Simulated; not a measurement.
Given:

```
CoPt
1.0
    2.71895     0.00000     0.00000
    0.00000     2.71895     0.00000
    0.00000     0.00000     3.61346
Co Pt
1 1
Direct
  0.00000   0.00000   0.00000
  0.50000   0.50000   0.50000
```

The cell is strained (c shortened by 3 % at fixed volume); by PBEsol it stands under a pressure of -7.2 GPa.

Signs of the converged moments (0: under 0.4 μB), in the order of the atoms: + +.

The collinear ferromagnetic order is imposed and was not compared with others. The moments are laid along axes of the conventional cell, in Cartesian components: c = (0.00, 0.00, 1.00); a = (1.00, 0.00, 0.00); a+b = (0.71, 0.71, 0.00). Mesh 18×18×14, Fermi-Dirac width 0.05 eV; energies are free energies at that width, and shape anisotropy is left out.

Predict the easy direction and the energies of the other directions from PBEsol with self-consistent spin-orbit coupling run with an electronic-structure code.

Lowest: c. E(a) − E(c) = 0.51 meV a cell (3.1 MJ/m³); E(a+b) − E(c) = 0.49 meV a cell (3.0 MJ/m³).
